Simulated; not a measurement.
**Si (diamond structure), cut as disc in (001) centred on an atom, 69 Si atoms under an ending of 84 H atoms, 1.39 nm across**

These are PBE (plane waves to 420 eV, PAW) values and carry that method's errors.

k-points: zone centre alone; occupations: Fermi-Dirac, 0.020 eV; spin polarisation not allowed. Scalar-relativistic, no spin-orbit coupling.

 The relaxation kept the symmetry of its start, so a lower minimum of less symmetry isn't excluded.

Levels round the gap, from the highest filled one. The participation number counts the atoms that a level spreads over, the last column its weight on the outer atoms and the ending.

| level | E (eV) | participation number | weight |
|---|---|---|---|
| filled, level 173 | -0.42 | 71 | 0.56 |
| filled, level 174 | -0.34 | 68 | 0.50 |
| filled, level 175 | -0.34 | 68 | 0.50 |
| filled, level 176 | -0.15 | 48 | 0.45 |
| filled, level 177 | -0.13 | 55 | 0.49 |
| filled, level 178 | -0.10 | 69 | 0.60 |
| filled, level 179 | 0.00 | 62 | 0.52 |
| filled, level 180 | 0.00 | 62 | 0.52 |
| empty, level 181 | 2.83 | 30 | 0.31 |
| empty, level 182 | 2.89 | 54 | 0.43 |
| empty, level 183 | 3.20 | 76 | 0.53 |
| empty, level 184 | 3.20 | 76 | 0.53 |
| empty, level 185 | 3.23 | 68 | 0.50 |
| empty, level 186 | 3.33 | 77 | 0.55 |
| empty, level 187 | 3.33 | 68 | 0.48 |
| empty, level 188 | 3.33 | 68 | 0.48 |
